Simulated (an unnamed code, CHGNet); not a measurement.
For CsCl-type AuZn (cubic form, which distorts at low temperature), the machine-learned potential CHGNet-r²SCAN (trained on r²SCAN data) gives:

```
Quantity                       Result
---------------------  --------------
lattice parameter a           3.150 Å
enthalpy of formation  -0.243 eV/atom
```

**Question.** What does r²SCAN0 in the unnamed code (plane waves, PAW) give for the same quantities?

**Answer.** 
- lattice constant a: 3.147 Å (shrinks by 0.1 %)
- formation enthalpy: -0.262 eV/atom (moves by -0.019 eV/atom)

For comparison: formation enthalpy -0.235 ± 0.04 eV/atom (measured, temperature not stated, no zero-point or thermal correction; as tabulated in Nepal et al. (2020), arXiv:2007.11150).

Changes are worked out from the printed values.

Unless a cell is named, each level is at its own relaxed cell (CHGNet-r²SCAN 15.62, r²SCAN0 15.59 Å³/atom).

Levels without +SOC leave out spin–orbit coupling, which shifts energies and cells of such heavy elements.

Caveats: symmetry holds this phase in the static calculation, where it need not be a minimum (r²SCAN0). The unnamed code's density-functional and Hartree–Fock values are scalar-relativistic unless marked +SOC, with PAW data made under PBE.

The unnamed code is a program for electronic structure.
